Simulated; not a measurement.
**A computed series for C: response to strain**

Base system: C in the diamond structure (space group Fd-3m, No. 227; a = 3.572 Å). Axes: x, y, z lie along the cube axes.

Strains are applied to the cell and any free atomic positions relax; under biaxial strain the out-of-plane vector relaxes too; under stress the whole cell relaxes.

Computed with an electronic-structure code, PBE, PAW, cutoff 420 eV, no spin-orbit coupling, earlier PAW set.

Notes on the quantities. energy relative to the base: free energy F.

| variant | shortest interatomic distance | band gap | smallest direct gap | energy relative to the base | gap character |
|---|---|---|---|---|---|
| base | 1.547 Å | 4.13 eV | 5.58 eV | 0 meV/atom | indirect, Γ → Γ–X (71 % along) |
| biaxial strain −1.12 %, plane normal [110], relaxed out of plane | 1.530 Å | 3.99 eV | 5.42 eV | +5.5 meV/atom | indirect, Γ → Γ–X (75 % along) |
| biaxial strain −4.85 %, plane normal [111], relaxed out of plane | 1.484 Å | 4.01 eV | 4.50 eV | +116 meV/atom | indirect, Γ → F–Γ (17 % along) |
| isotropic strain +0.23 % | 1.550 Å | 4.11 eV | 5.56 eV | +0.4 meV/atom | indirect, Γ → Γ–X (71 % along) |
| isotropic strain +0.33 % | 1.552 Å | 4.11 eV | [?] | [?] | indirect, Γ → Γ–X (71 % along) |
| uniaxial strain ε_yy = +5.58 % | 1.576 Å | 3.34 eV | 4.96 eV | +55 meV/atom | indirect, Γ → Γ–X (75 % along) |
| uniaxial stress, 8 GPa tension along x | 1.550 Å | 4.01 eV | 5.49 eV | +1.1 meV/atom | indirect, Γ → Γ–X (75 % along) |
| uniaxial stress, 8 GPa compression along x | 1.543 Å | 3.92 eV | 5.44 eV | +1.1 meV/atom | indirect, Γ → Γ–M (71 % along) |

Some entries are withheld; estimate them.


- isotropic strain +0.33 %, smallest direct gap: 5.55 eV
- isotropic strain +0.33 %, energy relative to the base: +0.7 meV/atom

Stability under load was not tested beyond the relaxation. Labels are those of the standard path for the cell's own space group.
